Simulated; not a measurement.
W$_{2}$C (P-3m1), PBEsol, DFPT electron-phonon coupling, linearised Boltzmann equation run with an electronic-structure code. Phonon-limited resistivity 17.6 μΩ·cm at 300 K along y (a = (3.04, 0.00, 0.00) Å; b = (-1.52, 2.63, 0.00) Å; c = (0.00, 0.00, 4.64) Å), 24.2 μΩ·cm at 400 K, current-weighted mean free path 5.2 nm, Drude plasma energy 6.50 eV.

### Question
Estimate the resistivity of a 40 nm square wire with diffuse walls from ρ ≈ ρ₀(1 + 3ℓ/4d).

### Answer
1 + 0.75 × 5.2/40 = 1.10, so ρ ≈ 19.3 μΩ·cm and a line 1 μm long has 121 Ω. The formula is the free-electron limit for d well above ℓ; grain boundaries add to it.

### Question
What temperature coefficient of resistance follows, and how does it compare with 1/T?

### Answer
(ρ₄₀₀ − ρ₃₀₀)/(100 K × ρ₃₀₀) = 3.75×10⁻³ K⁻¹, against 1/T = 3.33×10⁻³ K⁻¹ for a resistivity proportional to T. It lies higher because phonons are still being populated at 300 K; impurities would add a constant and lower it.

### Question
Estimate the electronic thermal conductivity at 300 K by the Wiedemann-Franz law (L₀ = 2.44×10⁻⁸ W·Ω/K²).

### Answer
L₀T/ρ = 2.44×10⁻⁸ × 300/(17.6×10⁻⁸) = 41.6 W/(m·K). Inelastic scattering puts the true Lorenz number somewhat under L₀ near and below the Debye temperature.

A metal at this level (no band gap). Only scattering by harmonic phonons is included (no impurities, grain boundaries, electron-electron scattering or thermal expansion). Spin-orbit coupling is left out, which matters with elements this heavy. The squared frequency of the phonon mode least converged on the k mesh is uncertain by about 14 %. Halving the electron mesh (32x32x20) moves the resistivity by up to 3 % at 300 K, the mean free path by up to 2 %. Smearing 0.20 eV; phonons on a 5x5x3 q mesh, which this run doesn't test.

Computed structure with no diffraction record at hand here (it may be known, metastable or hypothetical): W2C (P-3m1).
